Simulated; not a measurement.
Bond-angle distributions (per cent of the angles at each element, bins of 10°) of a relaxed model of amorphous Sb₂₂Se₃₃ at 5.16 g/cm³. Level of theory: PBE, scalar-relativistic without spin-orbit coupling, PAW (unnamed code default set, large-core Se) (plane waves to 420 eV).

Preparation: random packing, a CHGNet melt and quench, and a DFT relaxation. The hot cell started wider than the set density and was brought back towards it in steps. It is the lowest in DFT energy of 4 quenches. It is a model cell: composition and starting density were chosen by hand, and all elements were melted together. No dispersion term was used. A short ab initio anneal came between quench and relaxation. Its density started from a set value of 5.16 and ended at 5.16 g/cm³. The simulated quench (nominally 28 K/ps over its main leg) is rapid and tends to freeze in more defects than a deposited or slowly cooled glass has. A cell of this size samples the disorder only roughly. The volume was held where the preparation left it and the shape relaxed, at a PBE pressure of 1.0 GPa. Stress components on the final sampling reach 1.0 GPa.

Neighbours within Sb-Sb 3.34 Å, Sb-Se 3.04 Å, Se-Se 2.76 Å count as bonded.

```csv
angle (°),at Sb,at Se
50-60,1,0
60-70,0,4
70-80,8,2
80-90,29,16
90-100,35,33
100-110,13,27
110-120,2,7
120-130,1,5
130-140,1,5
140-150,1,0
150-160,3,0
160-170,4,0
170-180,2,0
```

They go with these counts of neighbours within the cut-offs, cation contacts included: Sb mean 3.5, most often 3; Se mean 2.3, most often 2.
